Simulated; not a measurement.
Start from MgS in the rock salt structure (space group Fm-3m, No. 225; a = 5.230 Å). Axes: x, y, z lie along the cube axes.

Method: PBE, PAW, 420 eV (no spin-orbit coupling).

Base values:

| Property | Value |
|---|---|
| Band gap | 2.76 eV |
| Valence-band top at Γ | 0.00, 0.00, 0.00 eV |
| Smallest direct gap | 3.60 eV |

One thing is altered: a free-standing slab of 6 layers (12 atoms, 2 a layer) is cut normal to the z axis, with 15 Å of vacuum and the in-plane cell held at bulk.

Task: Predict the new gap character, excess energy per area of both faces, band gap, valence-band top at Γ and smallest direct gap.

Result: The gap character amounts to indirect, Γ → M; the excess energy per area of both faces (slab less bulk energy over the cell's area: twice a surface energy) comes out as 0.80 J/m²; the band gap goes up by 0.027 eV, from 2.76 eV to 2.78 eV; the valence-band top at Γ (three highest levels, from the VBM) goes from 0.00, 0.00, 0.00 eV to 0.00, 0.00, -0.24 eV; the smallest direct gap drops by 0.56 eV (3.60 eV → 3.04 eV).

The excess energy carries the mismatch between the slab's and the bulk's meshes. No phonon test of stability was made. Labels are those of the standard path for the cell's own space group.
